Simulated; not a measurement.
## Element substitutions in LaWN3

Take LaWN$_{3}$ (space group R-3c, No. 167; a cell from a computed database, its experimental status unchecked) as the base.

```cif
data_La6N18W6
_chemical_formula_sum 'La6 W6 N18'
_space_group_name_H-M_alt 'R-3c :H'
_space_group_IT_number 167
_space_group_name_Hall '-R 3 2"c'
_cell_length_a 5.63343
_cell_length_b 5.63343
_cell_length_c 13.61685
_cell_angle_alpha 90.000
_cell_angle_beta 90.000
_cell_angle_gamma 120.000
loop_
_atom_site_label
_atom_site_type_symbol
_atom_site_symmetry_multiplicity
_atom_site_Wyckoff_symbol
_atom_site_fract_x
_atom_site_fract_y
_atom_site_fract_z
_atom_site_occupancy
La1 La 6 a 0.00000 0.00000 0.25000 1
W1 W 6 b 0.00000 0.00000 0.00000 1
N1 N 18 e 0.44943 0.44943 0.25000 1
```
(The calculation used a cell of 10 atoms; values per cell refer to that cell.)

Each row replaces one element on all its sites; cell and atoms are relaxed.

Calculations: DFT with PBEsol, PAW potentials and a 420 eV plane-wave cutoff, no spin-orbit coupling.

```csv
change,c/a ratio,shortest interatomic distance
base,2.417,2.003 Å
W → Os,2.435,1.960 Å
N → F,1.638,2.267 Å
N → C,2.396,2.054 Å
```

Stability against distortions was not tested. The R-3c form of LaWN3 is centrosymmetric, with six equal W–N bonds; calculations in the literature find a polar R3c form lower in energy, in which W moves off centre and some W–N bonds are shorter. As relaxed here, LaWF3 and LaWC3 are hypothetical phases, not in the database extracts checked. For LaOsN3 in this form, whether it has been made was not checked. No Hubbard U is applied, and correlation can decide whether such a compound is a metal. The final runs are not spin-polarised. LaWF3 changed shape or symmetry markedly on relaxing and may have left the parent's structure type. LaWC3 has a high density of states at the Fermi level and may be magnetic at this level.
